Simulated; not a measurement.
Base system: a 16-atom supercell of AlP in the zinc blende structure (space group F-43m, No. 216) at its relaxed geometry.

```
AlP
1.0
    0.00000     5.47051     5.47051
    5.47051     0.00000     5.47051
    5.47051     5.47051     0.00000
P Al
8 8
Direct
  0.12500   0.12500   0.12500
  0.12500   0.12500   0.62500
  0.12500   0.62500   0.12500
  0.12500   0.62500   0.62500
  0.62500   0.12500   0.12500
  0.62500   0.12500   0.62500
  0.62500   0.62500   0.12500
  0.62500   0.62500   0.62500
  0.00000   0.00000   0.00000
  0.00000   0.00000   0.50000
  0.00000   0.50000   0.00000
  0.00000   0.50000   0.50000
  0.50000   0.00000   0.00000
  0.50000   0.00000   0.50000
  0.50000   0.50000   0.00000
  0.50000   0.50000   0.50000
```

Calculations: PBEsol (PAW; 420 eV plane waves; spin-orbit coupling left out).

For the base:

| Item | Value |
|---|---|
| Mean distance from the defect site to its nearest host atoms | 4.48 bohr |

It is then changed as follows: one P atom is replaced by N, atoms relaxed at fixed cell, starting from a slightly rattled geometry.

Tabulated Pauling electronegativity and covalent radius: P 2.19, 1.07 Å; N 3.04, 0.71 Å.

Question: Predict the new largest displacement of a host atom from its site in the perfect cell and mean distance from the defect site to its nearest host atoms.

Answer: The largest displacement of a host atom from its site in the perfect cell comes out as 0.26 Å; the mean distance from the defect site to its nearest host atoms decreases by 0.50 bohr to 3.98 bohr.

Other magnetic orders, which the real material may have, were not ruled out. The cell is small, so the values are those of an ordered compound at a high defect concentration; dilute-limit values will differ. Starting moments died away, wholly or in part, for N on a P site; another magnetic solution may exist. The defect cell is spin-polarised and ends with 0.0 μB.
